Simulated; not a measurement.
Band offset of MgSe/KF (110) on MgSe by the potential line-up, from a (110) superlattice of 7 layers of MgSe and 7 of KF (both in the rock salt type), in-plane lattice that of MgSe; the cell holds Mg7Se7K7F7. Offsets are the edge of KF less that of MgSe.

Methods: PBE (plane waves to 420 eV, PAW); HSE06 (plane waves to 420 eV, PAW). Geometries and values that name no level are of the first. Spin–orbit coupling is left out; PBE gaps are too small against experiment. Its k-point mesh 6×5×1, Fermi–Dirac width 0.01 eV. HSE06 ran on meshes of its own (5×4×5); its edges and gaps are taken over the mesh and over extra points off it, mostly where PBE has its edges.

```csv
quantity (eV),MgSe,KF
valence edge over the bulk's mean potential (HSE06),2.029,-3.173
conduction edge over the same (HSE06),4.648,4.639
```

In the superlattice the mean electrostatic potential energy in KF lies +0.139 eV against that in MgSe (PBE).

Question: Work out the offsets and the type of alignment.

Answer: Valence: -3.173 − (2.029) + (+0.139) = -5.06 eV. Conduction: 4.639 − (4.648) + (+0.139) = +0.13 eV. The junction is type I (straddling).
